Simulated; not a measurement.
System: SiO₂ (P4₁2₁2, No. 92). Method: PBE (plane waves, PAW).

Run with plane-wave cutoff 520 eV, 8×8×6 k mesh (along the axes of the cell as run), Fermi–Dirac smearing 0.01 eV, scalar-relativistic PAW data made under PBE.

Shape and atoms are relaxed at each volume.

The direct gap at Γ against volume; x = 100 ln(V/15.314 Å³). One gap is withheld.

| V (Å³/atom) | x | gap (eV) |
|---|---|---|
| 14.701 | -4.09 | 5.571 |
| 15.008 | -2.02 | 5.541 |
| 15.314 | 0.00 | 5.511 |
| 15.620 | 1.98 | 5.482 |
| 15.926 | 3.92 | ? |

**Question.** Fit a straight line to the rows shown, give the volume deformation potential and predict the withheld gap.

**Answer.** Means of the 4 rows: x̄ = -1.032, ȳ = 5.5263 eV. Σ(x − x̄)(y − ȳ) = -0.3004 and Σ(x − x̄)² = 20.465, so the slope is -0.0147 eV per unit of x, and dE_g/d ln V = -1.5 eV. At x = 3.92: 5.5263 + (-0.0147) × (3.92 − (-1.032)) = 5.454 eV. The run gives 5.454 eV, 0.000 eV below the line.

Note: the relaxed volume, 15.314 Å³/atom, lies well above the 14.109 Å³/atom of the published cell.
